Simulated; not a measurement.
System: interstitial Cu in beta Ga2O3 (charge state +1). Computed with PBE, PAW (plane waves to 420 eV).

Settings: 120 host sites, the relaxed PBE lattice, the Γ point alone, smearing 0.01 eV, spin-restricted, no image-charge correction. Static, classical nuclei. The charge state is imposed; whether it is stable for some Fermi level was not computed. Sites that were not tried may lie lower. The start lies 1.03 eV above the lowest site run (PBE).

Barriers: single points on a 2×2×2 k-point mesh shifted by half a step at the bands' geometries (they differ from the bands' own by up to 0.07 eV, and are uncertain by about as much).

The step: several atoms move together, Cu the farthest. Atoms about the jump, Cartesian Å from the middle of the jump, before and after:

| atom | x0 | y0 | z0 | x1 | y1 | z1 |
|---|---|---|---|---|---|---|
| Cu1 | 0.00 | -1.54 | 0.00 | 0.00 | 1.54 | 0.00 |
| O2 | 0.19 | -1.54 | -1.78 | 0.24 | -1.53 | -1.41 |
| O3 | 0.24 | 1.53 | -1.41 | 0.19 | 1.54 | -1.78 |
| O4 | -0.28 | 1.53 | 1.43 | -0.23 | 1.54 | 1.78 |
| O5 | 2.06 | 0.01 | 0.39 | 2.06 | -0.01 | 0.39 |
| O6 | -0.23 | -1.54 | 1.78 | -0.28 | -1.53 | 1.43 |
| O7 | -2.10 | 0.00 | -0.37 | -2.10 | 0.00 | -0.37 |
| Ga8 | -0.86 | 0.08 | -1.82 | -0.86 | -0.08 | -1.82 |
| Ga9 | 0.82 | 0.09 | 1.84 | 0.82 | -0.09 | 1.84 |
| Ga10 | 2.39 | -1.54 | -1.13 | 2.19 | -1.55 | -1.04 |
| Ga11 | 2.19 | 1.55 | -1.04 | 2.39 | 1.54 | -1.13 |
| Ga12 | -2.23 | 1.55 | 1.06 | -2.41 | 1.54 | 1.14 |
| Ga13 | -2.41 | -1.54 | 1.14 | -2.23 | -1.55 | 1.06 |
| O14 | 2.55 | 0.01 | -2.23 | 2.55 | -0.01 | -2.23 |
| O15 | -2.58 | 0.01 | 2.25 | -2.58 | -0.01 | 2.25 |
| Ga16 | -0.86 | -3.17 | -1.82 | -0.73 | -3.08 | -1.71 |

**Question.** Give the saddle-point geometry and the barrier.

**Answer.** 
| atom | x | y | z |
|---|---|---|---|
| Cu1 | 0.01 | 0.00 | -0.02 |
| O2 | 0.20 | -1.47 | -1.50 |
| O3 | 0.20 | 1.51 | -1.52 |
| O4 | -0.24 | 1.48 | 1.50 |
| O5 | 2.10 | 0.00 | 0.46 |
| O6 | -0.25 | -1.50 | 1.52 |
| O7 | -2.14 | 0.01 | -0.43 |
| Ga8 | -1.00 | 0.02 | -1.99 |
| Ga9 | 0.92 | -0.01 | 2.01 |
| Ga10 | 2.24 | -1.56 | -1.07 |
| Ga11 | 2.24 | 1.58 | -1.07 |
| Ga12 | -2.28 | 1.56 | 1.08 |
| Ga13 | -2.28 | -1.56 | 1.09 |
| O14 | 2.53 | 0.01 | -2.19 |
| O15 | -2.58 | 0.00 | 2.21 |
| Ga16 | -0.76 | -3.07 | -1.71 |
It lies 0.97 eV above the start and 0.97 eV above the end. The saddle point's order was not checked, and it lies on a symmetry element of the cell, where a band can be held. Symmetry-equivalent saddle points exist between the same ends.
